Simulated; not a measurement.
Starting structure for the (0001) surface of hexagonal WC in its 1x1 cell (cut with top plane W, bottom plane C), outermost plane spacing 1.42 Å in the ideal cut.

```yaml
crystal:
  lattice:
    - [2.92206, 0.00000, 0.00000]
    - [-1.46103, 2.53057, 0.00000]
    - [0.00000, 0.00000, 20.50000]
  atoms:
    - { symbol: C, position: [0.66667, 0.33333, 0.39585] }
    - { symbol: W, position: [0.00000, 0.00000, 0.46528] }
    - { symbol: C, position: [0.66667, 0.33333, 0.53472] }
    - { symbol: W, position: [0.00000, 0.00000, 0.60415] }
```

Method: PBE (plane waves to 420 eV, PAW).

Slab: 4 atoms, C2W2, 4.3 Å thick at the start (thin: gaps and levels are the slab's own); k 15x15x1, smearing 0.1 eV, dipole-corrected; all atoms relaxed; symmetry of the start imposed; no spin, no spin-orbit, no U.

Q: Which atoms move most when this structure relaxes, how far, and what energy is gained?

A: the energy falls by 0.98 eV. Moves over a fifth of the largest (Å, atoms counted from 1):

```json
[
 {"atom": "C1", "Δx": "0.00", "Δy": "0.00", "Δz": "0.21"},
 {"atom": "W2", "Δx": "0.00", "Δy": "0.00", "Δz": "-0.12"},
 {"atom": "W4", "Δx": "0.00", "Δy": "0.00", "Δz": "-0.10"}
]
```

Path of the relaxation:

```json
[
 {"step": "1", "E − E_final (eV)": "0.983", "largest force component (eV/Å)": "5.196"},
 {"step": "2", "E − E_final (eV)": "0.026", "largest force component (eV/Å)": "0.781"},
 {"step": "3", "E − E_final (eV)": "0.005", "largest force component (eV/Å)": "0.328"},
 {"step": "4", "E − E_final (eV)": "0.000", "largest force component (eV/Å)": "0.162"},
 {"step": "5", "E − E_final (eV)": "0.000", "largest force component (eV/Å)": "0.008"},
 {"step": "6", "E − E_final (eV)": "0.000", "largest force component (eV/Å)": "0.009"}
]
```
